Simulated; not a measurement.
# LaNiO3: element substitutions

The reference is LaNiO3 (space group R-3c, No. 167; a = 5.409 Å, c = 12.943 Å (hexagonal axes); non-magnetic).

Each row replaces one element on all its sites; cell and atoms are relaxed.

Level of theory: PBEsol, scalar-relativistic without spin-orbit coupling.

Base values:

```
Property           Result
---------------  --------
Volume per atom  10.93 Å³
```

Question: The aim is a volume per atom between 19.99 Å³ and 21.73 Å³. Which of these changes reaches it?
A) O → C
B) La → Cs
C) O → Se

Answer: C, O → Se. It gives 20.70 Å³; La → Cs gives 12.03 Å³; O → C gives 11.75 Å³. Changes not listed may reach it too

Stability against distortions was not tested. As relaxed here, LaNiSe3, CsNiO3 and LaNiC3 are hypothetical phases, not in the database extracts checked. Seeded moments were not kept for O → Se, the base and O → C. No Hubbard U is applied and the magnetic state is the run's own (LaNiO3 non-magnetic; CsNiO3 ferromagnetic); antiferromagnetic orders were not tried and can change the volume. Spin-polarised in the final run: CsNiO3; the other runs are not. LaNiO3, LaNiSe3 and LaNiC3 all have an odd electron count per formula unit and ended without spin; LaNiC3 has one formula unit in its primitive cell, the other two have two. LaNiSe3, CsNiO3 (to Pm-3m) and LaNiC3 (to R-3m) changed shape or symmetry markedly on relaxing and may have left the parent's structure type.
